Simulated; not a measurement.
A user runs the unnamed code on the (101) slab of As2Pt (cut from a parent of space group no. 205; 24 atoms in the cell) and asks whether the run is sound. The aim is a self-consistent single point with DFT, PBE, plane waves, PAW files.

Cell that was meant: a = 5.8617 Å, b = 8.2898 Å, c = 21.5122 Å, α = 90.00°, β = 90.00°, γ = 90.00°.

Part of the input:

Unnamed-code input:
```yaml
    - { symbol: Pt, position: [0.000000, 0.557955, 0.674603] }
    - { symbol: Pt, position: [0.500000, 0.307955, 0.575855] }
    - { symbol: Pt, position: [0.500000, 0.807955, 0.575855] }
total_charge: 2.0
kpoints:
  mp_grid: { grid: [3, 2, 1] }
hamiltonian:
```

Output (repeated stretches shortened):

```
WARN basis.ecutwfc = 420 eV, the default
WARN dft: RAYON_NUM_THREADS=1 ignored (pool sized by the plan → 1); use --threads N
   [... lines left out ...]
Symmetry: 1 space group operations
Space group: P1 (ITA 1), of the structure as read, at distance tolerance 1.0e-4 Å
k-points: 4 of 6 (time reversal used)
Initial density: superposition of atomic densities (neutral atoms scaled as one to the charged cell's electrons: chi_scale 0, normalization atom)
Initial wavefunctions: pseudopotential atomic-orbital guess
Eigensolver: davidson
Functional: x = pbe(κ = 0.804, μ = 0.2195149727645171), c = pbe(β = 0.06672455060314922)
SCF iter   1: F=—  HF=-177921.324501 eV  |F-HF|=—  |Δ(HF+E_count)|=         —  Δρ=5.30e-2  dr2=1.94e2  ethr=3.10e-3  ⟨swp⟩=9.0  Hψ=4287  notcnv=0  defer=55
all-band conjugate gradients solve this SCF's bands
preconditioner: auto → LDOS
SCF iter   2: F=—  HF=-177909.665635 eV  |F-HF|=—  |Δ(HF+E_count)|=    1.17e1  S|Δr|=    0.00e0  Δρ=4.29e-2  dr2=3.29e1  ethr=3.10e-3  ⟨swp⟩=4.0  Hψ=2098  notcnv=0  defer=121
   [... lines left out ...]
SCF iter  18: F=—  HF=-177901.570003 eV  |F-HF|=—  |Δ(HF+E_count)|=   7.44e-8  S|Δr|=    0.00e0  Δρ=3.20e-6  dr2=4.10e-7  ethr=2.31e-10  ⟨swp⟩=2.2  Hψ=1120  notcnv=0  defer=123
SCF iter  19: F=—  HF=-177901.570003 eV  |F-HF|=—  |Δ(HF+E_count)|=   1.01e-7  S|Δr|=    0.00e0  Δρ=1.97e-6  dr2=1.44e-7  ethr=1.07e-10  ⟨swp⟩=2.0  Hψ=1117  notcnv=0  defer=123
SCF iter  20: F=-177901.570003 eV  HF=-177901.570003 eV  |F-HF|=4.60e-9  |Δ(HF+E_count)|=   3.07e-8  S|Δr|=    0.00e0  Δρ=9.93e-7  dr2=3.30e-8  ethr=2.62e-11  ⟨swp⟩=18.0  Hψ=5285  notcnv=0
SCF 1 converged in 20 iterations: F = -177901.570003 eV  dr2 = 3.30e-8
Stability not checked (fill_not_monotonic)
Free energy (F): -177901.570003 eV
Internal energy: -177901.555799 eV  (E = F + TS)
E sigma→0 (E₀):  -177901.565268 eV
Entropy (-TS):   -0.014205 eV (-0.592 meV/atom)
Fermi energy:    0.780990 eV
--- Forces (eV/Å), atoms counted from 1 ---
  atom   1  As    -0.25478164     0.01901853    -0.85836624
  atom   2  As     0.14695756     0.02142491    -0.34667747
  atom   3  As     0.29711349    -0.49530366    -0.52914880
   [... lines left out ...]
  atom  24  Pt     0.02080212    -0.08194725    -0.11480052
--- Stress (GPa, compression-positive) ---
        4.407827       0.131453       0.166231
        0.131453       3.172286       0.111087
        0.166231       0.111086       1.413117
  P = ⅓ Tr σ = 2.9977 GPa (29.977 kbar)
  The stress holds the Pulay correction. Without it, at fixed plane waves, as pw.x and ABINIT print it: P = 2.9742 GPa
```

**Question.** Can these results be used? Check the input.

**Answer.** The run is not sound. The fault is an unintended net charge. A charged periodic cell changes the electron count and is neutralised by a uniform background, so energy, forces and pressure belong to another system. To fix it, remove the charge. The run converged in 20 iterations, and against the sound input the largest force moves little (1.631 to 1.636 eV/Å).

The sound input it was made from differs as follows (other fixes are possible):
```diff
-total_charge: 2.0
```

With that input, the run converged in 21 iterations: free energy E − TS (on the zero of these files) -177897.5368 eV; top of the valence band (on the code's own zero) 3.20 eV; gap on the k-point mesh 0.11 eV; pressure averaged over the cell with its vacuum 3.09 GPa; largest force (vector length) 1.631 eV/Å (DFT, PBE, plane waves, PAW files).

On the sound input: the starting cell comes from a database of computed structures (which also holds hypothetical and non-ambient phases and stackings), without a prior relaxation at this level. The slab is cut from that crystal, and its faces are unrelaxed. Its lattice was rescaled in the plane by a random factor within 2.5 % of one. Spin-orbit coupling is off. Spin polarisation is off. The two faces of this cut differ, and no dipole correction was used. Forces in this geometry exceed 1 eV/Å.
